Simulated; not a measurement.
GaAs under load (space group R3m), the program with r2SCAN with spin-orbit coupling, rigid bands. Condition of this run: uniaxial stress along [111] of -2 GPa (compression positive) (the target of the relaxation). Band gap 0.74 eV, N_c = 2.98e17 cm⁻³ and N_v = 5.18e18 cm⁻³ at 300 K, conductivity masses of 0.0543 mₑ (electrons) and 0.333 mₑ (holes), both averaged over directions; under this stress the hole mass is much heavier along [111] than across it. Take k_BT = 0.02585 eV.

**Question.** Find the intrinsic carrier density and the intrinsic Fermi level.

**Answer.** n_i = √(N_c N_v) exp(−E_g/2k_BT) = 1.24e18 × exp(−14.31) = 7.6e11 cm⁻³. The level lies (k_BT/2) ln(N_v/N_c) = 37 meV from mid-gap (positive towards the conduction band). Each 0.1 eV added to the gap lowers n_i by a factor of 6.9.

**Question.** What thermal injection velocity √(2k_BT/πm) limits a ballistic channel?

**Answer.** 2.31e7 cm/s for electrons and 9.32e6 cm/s for holes, a ratio of √(m_h/m_e) = 2.48, for dilute carriers.

Rigid bands with the computed gap, which r2SCAN puts well below the real one in GaAs, so the real n_i is orders of magnitude lower; masses take one relaxation time for all states.
